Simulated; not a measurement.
Band offset of Si/CuBr (110) on Si by the potential line-up, from a (110) superlattice of 7 layers of Si and 7 of CuBr (both in the zinc blende type), in-plane lattice that of Si; the cell holds Si14Cu7Br7. Offsets are the edge of CuBr less that of Si.

All values below come from PBE (plane waves to 420 eV, PAW). Spin–orbit coupling is left out; PBE gaps are too small against experiment. Its k-point mesh 6×5×1, Fermi–Dirac width 0.01 eV.

```tsv
quantity (eV)	Si	CuBr
valence edge over the bulk's mean potential (PBE)	4.673	4.070
conduction edge over the same (PBE)	5.273	4.530
```

In the superlattice the mean electrostatic potential energy in CuBr lies +0.636 eV against that in Si (PBE).

Question: Work out the offsets.

Answer: Valence: 4.070 − (4.673) + (+0.636) = +0.033 eV. Conduction: 4.530 − (5.273) + (+0.636) = -0.107 eV.
